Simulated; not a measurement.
NH2 on the 1x1 (0001) surface of hexagonal WC (cut with top plane W), one in a 2x1 cell, energies for each (14.8 Å²). Energies are against NH3(g) − ½ H2(g), without zero-point or thermal terms; each row is named by its start.

Host crystal: hexagonal WC, a metal or without a clear band gap (PBE).

Method: PBE (plane waves to 420 eV, PAW).

Slab: 17 atoms, 8.4 Å thick at the start under the adsorbate (thin: gaps and levels are the slab's own); k 6x12x1, smearing 0.1 eV, dipole-corrected; 6 atoms held, the rest relaxed; each run with such symmetry as its start has; spin where the adsorbate may keep a moment, no spin-orbit, no U, no dispersion correction.

A negative adsorption energy means that the adsorbate is more stable on the surface than in its reference. Starts that drift may end in the same place. Heights count from the host atoms within 0.3 Å of the top one.

| starting site | E_ads (eV) | height (Å) | nearest host atom (Å) | bonded to | Δ work function (eV) | lateral drift (Å) | moment (μB) |
|---|---|---|---|---|---|---|---|
| top W | -0.59 | 1.68 | W 2.22 | 2 W | -2.17 | 1.5 | 0.0 |
| over C at depth 1.4 Å | -0.60 | 1.48 | W 2.13 | 3 W | -3.04 | 0.2 | – |
| hollow W-W-W | -0.59 | 1.68 | W 2.22 | 2 W | -2.17 | 0.8 | – |
| bridge W-W (span 2.9 Å) | -0.62 | 1.63 | W 2.17 | 2 W | -2.40 | 0.3 | – |
